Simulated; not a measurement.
Functionals compared on a constructed model of the (111)B surface of 3C silicon carbide (in the relaxation 3 C–C bonds formed), C-terminated, (√3x√3)R30° C adatom at H3 (bottom of the slab: 3 H on 3 bottom sites), in the program (plane waves, PAW). The structure was relaxed with PBE; the other rows are single points on it. Cutoff 420 eV (500 eV for r2SCAN).

Slab: 28 atoms, 10.6 Å thick at the start with caps and adatoms (thin: gaps and levels are the slab's own); k 6x6x1, smearing 0.025 eV, dipole-corrected; 6 atoms held, the rest relaxed; symmetry of the start imposed; spin-polarised, no spin-orbit, no U. The slab shows no gap on its mesh. The starting moment vanished. In PBE it lies 0.16 eV a 1x1 cell over the lowest computed structure of the same composition ((√3x√3)R30° C adatom at T4). These notes are the PBE run's. r2SCAN: The program's check for a lower electronic state was not made.

| functional | work function of the top face (eV) | rough cost of the single point |
|---|---|---|
| PBE | 4.35 | – |
| r2SCAN | [?] | around 4 core-minutes (rough) |

Some entries are withheld; supply them.


- r2SCAN, work function of the top face (eV): 4.30

The program is a code for electronic structure.
